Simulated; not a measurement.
InP (F-43m), PBEsol with spin-orbit coupling, rigid bands: band gap 0.54 eV, N_c = 3.00e17 cm⁻³ and N_v = 2.23e19 cm⁻³ at 300 K, conductivity masses of 0.0562 mₑ (electrons) and 0.558 mₑ (holes). Take k_BT = 0.02585 eV.

### Question
What thermal injection velocity √(2k_BT/πm) limits a ballistic channel?

### Answer
2.27e7 cm/s for electrons and 7.20e6 cm/s for holes, a ratio of √(m_h/m_e) = 3.15, for dilute carriers.

### Question
Find the intrinsic carrier density and the intrinsic Fermi level.

### Answer
n_i = √(N_c N_v) exp(−E_g/2k_BT) = 2.59e18 × exp(−10.44) = 7.5e13 cm⁻³. The level lies (k_BT/2) ln(N_v/N_c) = 56 meV from mid-gap (positive towards the conduction band). Each 0.1 eV added to the gap lowers n_i by a factor of 6.9.

Rigid, parabolic bands with the computed gap; masses take one relaxation time for all states.
